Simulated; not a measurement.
The work function (top / bottom face where they differ) in a series of structures.

Cell A: a slab of Y (hcp, P6₃/mmc) cut along (0001), 40 atoms, hexagonal cell of 10.96 Å (104.0 Å²), symmetry P3 within 0.02 Å, 11.4 Å thick under 15 Å of vacuum, in-plane vectors held at the crystal's; planes from bottom to top: Y9 × 4 | CH3; added, foreign or displaced atoms, above the top plane: CH3 bound through C to 1 Y at 2.38 Å; spin state with PBE: run without spin, k-point mesh 4×4×1.
```yaml
crystal:
  lattice:
    - [10.95749, 0.00000, 0.00000]
    - [5.47874, 9.48946, 0.00000]
    - [0.00000, 0.00000, 26.71768]
  atoms:
    - { symbol: Y, position: [0.88878, 0.22244, 0.29486] }
    - { symbol: Y, position: [0.22226, 0.22228, 0.29514] }
    - { symbol: Y, position: [0.55546, 0.22226, 0.29514] }
    - { symbol: Y, position: [0.88883, 0.55558, 0.29491] }
    - { symbol: Y, position: [0.22228, 0.55546, 0.29514] }
    - { symbol: Y, position: [0.55558, 0.55560, 0.29491] }
    - { symbol: Y, position: [0.88878, 0.88878, 0.29486] }
    - { symbol: Y, position: [0.22244, 0.88878, 0.29486] }
    - { symbol: Y, position: [0.55560, 0.88883, 0.29491] }
    - { symbol: Y, position: [0.00000, 0.00000, 0.39843] }
    - { symbol: Y, position: [0.33319, 0.00047, 0.39862] }
    - { symbol: Y, position: [0.66638, 0.00044, 0.39863] }
    - { symbol: Y, position: [0.00044, 0.33317, 0.39863] }
    - { symbol: Y, position: [0.33333, 0.33333, 0.39919] }
    - { symbol: Y, position: [0.66634, 0.33319, 0.39862] }
    - { symbol: Y, position: [0.00047, 0.66634, 0.39862] }
    - { symbol: Y, position: [0.33317, 0.66638, 0.39863] }
    - { symbol: Y, position: [0.66667, 0.66667, 0.39892] }
    - { symbol: Y, position: [0.88816, 0.22357, 0.50600] }
    - { symbol: Y, position: [0.22131, 0.22136, 0.50785] }
    - { symbol: Y, position: [0.55732, 0.22131, 0.50785] }
    - { symbol: Y, position: [0.88975, 0.55516, 0.50697] }
    - { symbol: Y, position: [0.22136, 0.55732, 0.50785] }
    - { symbol: Y, position: [0.55516, 0.55510, 0.50697] }
    - { symbol: Y, position: [0.88827, 0.88816, 0.50600] }
    - { symbol: Y, position: [0.22357, 0.88827, 0.50600] }
    - { symbol: Y, position: [0.55510, 0.88975, 0.50697] }
    - { symbol: Y, position: [0.00000, 0.00000, 0.60949] }
    - { symbol: Y, position: [0.33292, 0.99609, 0.60983] }
    - { symbol: Y, position: [0.67142, 0.99560, 0.60981] }
    - { symbol: Y, position: [0.99560, 0.33298, 0.60981] }
    - { symbol: Y, position: [0.33333, 0.33333, 0.61774] }
    - { symbol: Y, position: [0.67099, 0.33292, 0.60983] }
    - { symbol: Y, position: [0.99609, 0.67099, 0.60983] }
    - { symbol: Y, position: [0.33298, 0.67142, 0.60981] }
    - { symbol: Y, position: [0.66667, 0.66667, 0.61118] }
    - { symbol: C, position: [0.33333, 0.33333, 0.70686] }
    - { symbol: H, position: [0.42563, 0.33511, 0.72276] }
    - { symbol: H, position: [0.23926, 0.42563, 0.72276] }
    - { symbol: H, position: [0.33511, 0.23926, 0.72276] }
```

Cell B: a slab of Y (hcp, P6₃/mmc) cut along (0001), 40 atoms, hexagonal cell of 10.96 Å (104.0 Å²), symmetry P3m1 within 0.02 Å, 10.7 Å thick under 16 Å of vacuum, in-plane vectors held at the crystal's; planes from bottom to top: Y9 × 4 | C | H3; added, foreign or displaced atoms, above the top plane: CH3 bound through C to 3 Y at 2.65 Å; spin state with PBE: run without spin, k-point mesh 4×4×1.
```
CELL_PARAMETERS angstrom
     10.95749     0.00000     0.00000
      5.47874     9.48946     0.00000
      0.00000     0.00000    26.28205
ATOMIC_POSITIONS crystal
  Y  0.88908 0.22213 0.30098
  Y  0.22213 0.22212 0.30098
  Y  0.55560 0.22213 0.30112
  Y  0.88899 0.55535 0.30109
  Y  0.22213 0.55560 0.30112
  Y  0.55560 0.55560 0.30112
  Y  0.88899 0.88899 0.30109
  Y  0.22212 0.88908 0.30098
  Y  0.55535 0.88899 0.30109
  Y  0.00021 0.00021 0.40658
  Y  0.33292 0.00021 0.40658
  Y  0.66638 0.00057 0.40649
  Y  0.00021 0.33292 0.40658
  Y  0.33330 0.33330 0.40642
  Y  0.66673 0.33330 0.40642
  Y  0.00057 0.66638 0.40649
  Y  0.33330 0.66673 0.40642
  Y  0.66638 0.66638 0.40649
  Y  0.88848 0.22243 0.51691
  Y  0.22243 0.22243 0.51691
  Y  0.55476 0.22383 0.51729
  Y  0.88936 0.55463 0.51554
  Y  0.22383 0.55475 0.51729
  Y  0.55475 0.55476 0.51729
  Y  0.88934 0.88936 0.51554
  Y  0.22243 0.88848 0.51691
  Y  0.55463 0.88934 0.51554
  Y  0.99940 0.99938 0.62255
  Y  0.33455 0.99940 0.62255
  Y  0.66809 0.99713 0.61947
  Y  0.99938 0.33455 0.62255
  Y  0.33740 0.33741 0.62479
  Y  0.65852 0.33740 0.62479
  Y  0.99713 0.66811 0.61947
  Y  0.33741 0.65852 0.62479
  Y  0.66811 0.66809 0.61947
  C  0.44444 0.44444 0.68972
  H  0.49845 0.49716 0.70738
  H  0.33773 0.49845 0.70738
  H  0.49716 0.33773 0.70738
```

All numbers come from an electronic-structure code, plane waves with PAW, the program's default PAW set, cutoff 420 eV, 500 eV for r2SCAN. The structures are at rest with PBE, within the held lattices; other levels are single points on them. Neutral cells; Fermi-Dirac smearing of at most 0.10 eV in the solids, energies taken to zero width. The lattices are those relaxed with PBE, so at other levels the solids can be strained, which adds to the spread. Larger cells are relaxed from a start prepared with the learned potential CHGNet, on a coarser mesh till forces fall under 0.03 eV/Å, which some starts already meet. Cells are local rest points, mostly with their start's symmetry. Values are for these cell sizes. The runs are scalar-relativistic, without spin-orbit coupling. A dispersion term ran beside these levels; it doesn't touch the electrons. Vacuum level less Fermi level; the slabs are metallic.

### Question
Give the work function (top / bottom face where they differ) (eV) at the level r2SCAN, cell by cell.

### Answer
```csv
cell,r2SCAN
A,3.58 / 3.39
B,3.20 / 3.39
```

With r2SCAN the top face's value of A exceeds that of B by 0.38 eV.

### Question
Does the picture change with the functional?

### Answer
```csv
system,PBE
A,3.56 / 3.35
B,3.18 / 3.35
```

With PBE the top face's value of A exceeds that of B by 0.38 eV.
